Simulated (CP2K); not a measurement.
A self-consistent single point of Rb₃Cd (Fm-3m, 4 atoms in the cell) with CP2K.

Method: LDA (Pade form), GPW, DZVP-MOLOPT-SR-GTH basis, GTH-PADE potentials (GTH_POTENTIALS) in CP2K.

```
Rb3Cd
1.0
    7.07249     0.00000     0.00000
    3.53625     6.12495     0.00000
    3.53625     2.04165     5.77466
Rb Cd
3 1
Direct
  0.25000   0.25000   0.25000
  0.75000   0.75000   0.75000
  0.50000   0.50000   0.50000
  0.00000   0.00000   0.00000
```

Reference input (self-consistent single point, DFT LDA (Pade form), GPW, DZVP-MOLOPT-SR-GTH basis, GTH-PADE potentials (GTH_POTENTIALS)): CUTOFF = 500 Ry; REL_CUTOFF = 40 Ry; SMEAR/METHOD = FERMI_DIRAC; ELECTRONIC_TEMPERATURE = 1578.21 K; KPOINTS/SCHEME = MONKHORST-PACK 4 4 4; XC_FUNCTIONAL = PADE; Rb/BASIS_SET = DZVP-MOLOPT-SR-GTH; Rb/POTENTIAL = GTH-PADE-q9; Cd/BASIS_SET = DZVP-MOLOPT-SR-GTH; Cd/POTENTIAL = GTH-PADE-q12; METHOD = GPW; EPS_DEFAULT = 1e-11. This run's input differs from it in these lines:

```diff
@@ -45,2 +45,6 @@
       &END XC_FUNCTIONAL
+      &XC_GRID
+        XC_SMOOTH_RHO NN50
+        XC_DERIV NN50_SMOOTH
+      &END XC_GRID
     &END XC
```

The program printed (abridged):

```
 SCF WAVEFUNCTION OPTIMIZATION

  Step     Update method      Time    Convergence         Total energy    Change
     1 NoMix/Diag. 0.30E+00      -     0.61645018      -118.5114308205 -1.19E+02
     2 Broy./Diag. 0.30E+00      -     0.01001975      -118.9996926039 -4.88E-01
     3 Broy./Diag. 0.30E+00      -     0.02619261      -118.5725712680  4.27E-01
     4 Broy./Diag. 0.30E+00      -     0.02064186      -118.3588222716  2.14E-01
     5 Broy./Diag. 0.30E+00      -     0.00754762      -118.3641460974 -5.32E-03
     6 Broy./Diag. 0.30E+00      -     0.00369649      -118.3879902564 -2.38E-02
   [... 5 lines left out ...]
    12 Broy./Diag. 0.30E+00      -     0.00000693      -118.3913857003 -5.89E-05
    13 Broy./Diag. 0.30E+00      -     0.00000049      -118.3913865378 -8.37E-07
    14 Broy./Diag. 0.30E+00      -     0.00000072      -118.3913822994  4.24E-06
    15 Broy./Diag. 0.30E+00      -     0.00000005      -118.3913826343 -3.35E-07
  *** SCF run converged in    15 steps ***

  Overlap energy of the core charge distribution:               0.00000000000000
  Self energy of the core charge distribution:               -213.75353405619168
  Core Hamiltonian energy:                                     54.35613385756724
  Hartree energy:                                              58.32235978787174
  Exchange-correlation energy:                                -17.31014950399604
  Electronic entropic energy:                                  -0.00619271926034
  Fermi energy:                                                 0.08006829439242

  Total energy:                                              -118.39138263434394
  Total energy (extrapolated to T->0):                       -118.38828627471376

   [... lines left out ...]

 STRESS| Analytical stress tensor [bar]
 STRESS|                        x                   y                   z
 STRESS|      x       -9.53687307463E+03  -8.13357421702E+02  -5.75130499928E+02
 STRESS|      y       -8.13357421702E+02  -8.59768849250E+03  -3.32051816600E+02
 STRESS|      z       -5.75130499928E+02  -3.32051816600E+02  -8.36289442372E+03
 STRESS| 1/3 Trace                                            -8.83248533028E+03
```

The run converged in 15 iterations. Against the reference run the free energy goes up by 68.3 meV/atom, the pressure goes from -0.76 to -0.88 GPa and the largest force stays at 0.004 eV/Å. In this cubic structure all forces and off-diagonal stresses vanish by symmetry, so what is printed of them is a numerical artefact of the k-mesh and the real-space grid.

The starting cell comes from a database of computed structures (which also holds hypothetical and non-ambient phases and stackings), without a prior relaxation at this level. Values carry the incompleteness of an atom-centred basis.

Cost on one core of a shared machine: roughly 30 s.
